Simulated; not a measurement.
Cell and atoms of liquid or glassy (it is in mid-quench) silicon oxynitride (Si₄₅O₁₈N₄₈): The frame is taken from the quench, at a set temperature of 1485 K (mean kinetic temperature of the ramp that ends there 1457 K), run with the CHGNet potential and a short-range wall. O and N atoms were pushed apart under 1.9 Å during the dynamics, to hinder bonds among them. The volume is set by the preparation, not predicted. It is a model cell: composition and starting density were chosen by hand, and all elements were melted together. The stretch lasted under a few ps.

```xyz
111
Lattice="11.2354 0.0000 0.0000 0.0000 11.2354 0.0000 0.0000 0.0000 11.2354" Properties=species:S:1:pos:R:3 pbc="T T T"
Si     5.5853     9.5514     1.7341
Si    10.2322     9.1632     0.5940
Si     7.9550     9.9068     6.9238
Si    10.0735     0.5735     4.4929
Si     5.9738    10.0274     9.4718
Si     8.8835     3.8523     0.2365
Si    10.8667     5.5006     8.3607
Si     4.5127     1.0080     8.5778
Si     3.6881    11.0883     0.1072
Si     2.7685     7.7328     3.5576
Si     1.6260     2.1361     3.0007
Si     8.6212     5.6432     8.8766
Si     6.2804     4.8684     1.2371
Si     5.1812     3.5697     7.8048
Si     2.6432     1.9262     6.7355
Si     6.2519     7.7541     8.4212
Si     8.1867     7.4982     4.8403
Si    10.1504     9.3980     6.2669
Si     3.6504     7.0607     6.3681
Si     8.2368     3.2742     8.5078
Si     7.1565     2.5034     1.0093
Si     3.4623    10.6257     2.9899
Si     1.3796     3.9896     0.6455
Si    10.7533     8.6244     3.4712
Si     6.6772     5.4673     6.5428
Si     4.2375     2.7608    10.8980
Si    11.2119     2.6943     5.4968
Si     9.6045     5.0512     6.1438
Si     0.7900     7.1233     5.9811
Si     8.2391     0.5947    10.5578
Si    10.6646     6.1778     0.1763
Si     2.4322     6.9499     0.3543
Si     1.9967     9.0025     7.2914
Si     1.7147     4.6790     6.9228
Si     7.9363     0.0564     2.1628
Si     3.8167     5.1559     2.4306
Si     3.0646     5.1446     9.5541
Si     4.0435    11.1820     6.0815
Si     1.3531     9.5478    10.3526
Si     4.0453     4.2385     5.3796
Si     9.8618     0.8918     7.5691
Si     5.1640     7.2955    11.1805
Si     5.5555     6.5212     4.1413
Si     1.5391     0.4821     9.0959
Si     6.1981     9.8348     4.2328
O     10.8882     9.5404    10.3171
O      2.4089     0.7820     5.5629
O      5.4864     8.1138     1.3756
O      3.5427     4.0145     3.7765
O      3.1426     9.6635     6.2968
O      6.9624    10.8652    10.4026
O      2.5403     0.7949     2.8888
O      6.8038     1.2953     2.0755
O      4.3904     4.8333     8.5413
O      9.7425     7.4718     0.7186
O      2.6224     9.2191     3.1329
O     10.4776     4.0843     5.1089
O      0.1478     1.1680     8.5100
O      2.0353     8.4181     0.0432
O      6.1996     6.0049     0.0213
O      7.2812    10.5007     5.4501
O      8.7909     0.8092     3.4226
O      4.1088     1.3518     0.4086
N      2.8125     1.3492     8.2315
N      2.8849     5.3392     5.9435
N      6.4620     8.0737     4.2891
N     10.4579    10.2301     4.6687
N     10.1553     1.6078     6.0805
N      2.1459     7.3805     7.1813
N      1.1618     7.3280     4.2533
N      5.5565     5.2088     5.1749
N      4.6741    10.6382     4.3500
N      4.9029     7.1015     7.5480
N      3.9574     7.2779     4.6978
N      8.1944     5.7320     5.5157
N      1.1129     5.8359     0.3308
N      9.4712    10.5112     7.3754
N      8.7525     1.3883     8.6353
N      4.1509    10.3084     1.5493
N      2.8168     6.4553     2.1275
N     10.1883     6.3123     9.6556
N     10.9673     9.2676     1.9712
N      3.7349     6.6897    10.4984
N      6.8156     3.9644     7.3544
N      9.6747     4.4257     7.7603
N      8.2947     2.2154    10.9077
N      7.7662     3.9848     1.4560
N      1.7677     9.9334     8.7153
N      4.5156    10.7906     9.7725
N      5.6524     8.4741    10.0028
N      2.7714     3.8167    10.8455
N      0.3340     8.8509     6.5652
N      5.0885     0.7140     7.1173
N      6.6310     9.4554     8.0359
N     11.0745     6.0666     6.6424
N      9.5220     7.5487     3.6120
N     10.4697     4.2659     0.6159
N      2.0399    11.1324    10.6619
N      8.1411     4.3452     9.8141
N      7.3753     6.4659     7.9661
N      6.9515    10.0303     2.6613
N      1.2294     3.1439     6.6270
N      0.2767     1.7289     4.0894
N      8.8193     8.3397     6.3218
N      5.5199     5.5262     2.6025
N      2.2012     3.2646     1.9854
N      8.8831    10.6950     0.6770
N      4.1211     3.0302     6.5857
N      4.8670     2.4706     9.3291
N      5.6239     3.2712     0.5634
N      1.5619     4.9588     8.6419
```

The numbers are results of PBE, scalar-relativistic without spin-orbit coupling (plane waves to 420 eV, PAW), not measurements. Sampling: the zone centre alone; Fermi-Dirac width 0.1 eV; no spin polarisation.

Question: What static pressure (without the ions' kinetic part) does the frame have on this sampling and cutoff?

Answer: 0.00 GPa

Question: Which atoms bear the largest forces, and how large is the r.m.s. force component?

Answer: Si29 (9.43 eV/Å along [0.41, 0.85, -0.33]), N95 (7.00 eV/Å along [-0.48, -0.75, 0.46]), Si7 (6.89 eV/Å along [0.99, 0.09, 0.05]), N92 (6.58 eV/Å along [0.83, -0.53, 0.18]), Si10 (6.09 eV/Å along [-0.55, -0.78, 0.30]), N78 (5.97 eV/Å along [-0.67, 0.64, 0.37]), Si22 (5.54 eV/Å along [-0.40, 0.33, 0.85]), O48 (5.24 eV/Å along [-0.15, -0.96, -0.25]). The r.m.s. component is 2.00 eV/Å.
